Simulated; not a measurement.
**InSb under a change: uniaxial strain ε_zz = −0.50 %**

The reference is InSb in the zinc blende structure (space group F-43m, No. 216; a = 6.450 Å). Axes: x, y, z lie along the cube axes.

The change: the cell is compressed by 0.50 % along z with no lateral relaxation; the atoms relax in the strained cell.

Computed with an electronic-structure code, LDA, PAW, cutoff 420 eV, without spin-orbit coupling. k-mesh 13×13×13 (Γ-centred); smearing 0.05 eV (Fermi–Dirac).

| quantity | base | changed | shift |
|---|---|---|---|
| volume per atom | 33.54 Å³ | 33.37 Å³ | -0.17 Å³ |
| space group | F-43m (No. 216) | I-4m2 (No. 119) | – |
| energy relative to the base (free energy F) | 0 meV/atom | +0.2 meV/atom | +0.2 meV/atom |
| pressure (mean of the normal stresses, compression positive) | 0.0 GPa | 0.2 GPa | +0.2 GPa |
| band gap | zero | zero | – |
| valley order (the lowest conduction-band minima on the path, energy above the VBM, named in the base's zone) | – | Γ 0.03 eV; L along [1-11] 0.44 eV; a point along [001], about 0.8 Å⁻¹ from Γ 1.10 eV; a point along [100], about 0.8 Å⁻¹ from Γ 1.13 eV | – |
| stress (xx, yy, zz, yz, xz, xy; compression positive) (rough) | – | (0.2, 0.2, 0.3, 0.0, 0.0, 0.0) GPa | – |

Cost of the whole job for the changed cell (relaxation, final SCF and bands): very roughly 40 core-seconds.

Without a gap, stresses and small strain energies can depend on the k-mesh and smearing; only one mesh is shown here. Spin-orbit coupling, missing from the scalar runs, can matter with Sb. No phonon test of stability was made. The final runs are not spin-polarised. Gaps under 0.05 eV, about the width of the smearing, are given as zero. The band order at Γ is inverted in both cells: the s-like level, normally the conduction-band minimum, lies below the p-like valence-band top. The Γ entry in the valley order is therefore a p-like level split off by the strain, not the usual s-like valley. This inversion and the missing gap are errors of the functional, not properties of InSb.
